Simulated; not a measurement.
Effect of pressure 4.2 GPa on NbAs

The parent structure is NbAs (space group I4_1md, No. 109; a = 3.458 Å, c = 11.764 Å).

The change: a hydrostatic pressure of 4.2 GPa.

Calculations: Kohn–Sham DFT with the r2SCAN functional, run with PAW and 500 eV plane waves, no spin-orbit coupling. Γ-centred 19×19×19 mesh, Fermi–Dirac width 0.05 eV.

```csv
quantity,base,changed,shift
volume per atom,17.59 Å³,17.18 Å³,-0.41 Å³
density,7.92 g/cm³,8.11 g/cm³,+0.19 g/cm³
lattice parameter a,3.458 Å,3.436 Å,-0.022 Å
c/a ratio,3.402,3.387,-0.015
shortest interatomic distance,2.624 Å,2.603 Å,-0.021 Å
enthalpy H = E + PV relative to the base's energy,–,+0.46 eV/atom,–
band gap,zero,zero,–
```

Final structure:

```yaml
crystal:
  lattice:
    - [-1.71800, 1.71800, 5.81931]
    - [1.71800, -1.71800, 5.81931]
    - [1.71800, 1.71800, -5.81931]
  atoms:
    - { symbol: Nb, position: [0.99896, 0.99896, 0.00000] }
    - { symbol: Nb, position: [0.74896, 0.24896, 0.50000] }
    - { symbol: As, position: [0.41704, 0.41704, 0.00000] }
    - { symbol: As, position: [0.16704, 0.66704, 0.50000] }
```

Cost of the whole job for the changed cell (relaxation, final SCF and bands): around 26 core-minutes (rough).

Load acts through the strain it causes; cell and atoms are relaxed under it. No phonon test of stability was made. The final runs are not spin-polarised. The zero gap is a property of the material: NbAs is a Weyl semimetal, though its Weyl points appear only with spin-orbit coupling, which is left out here.
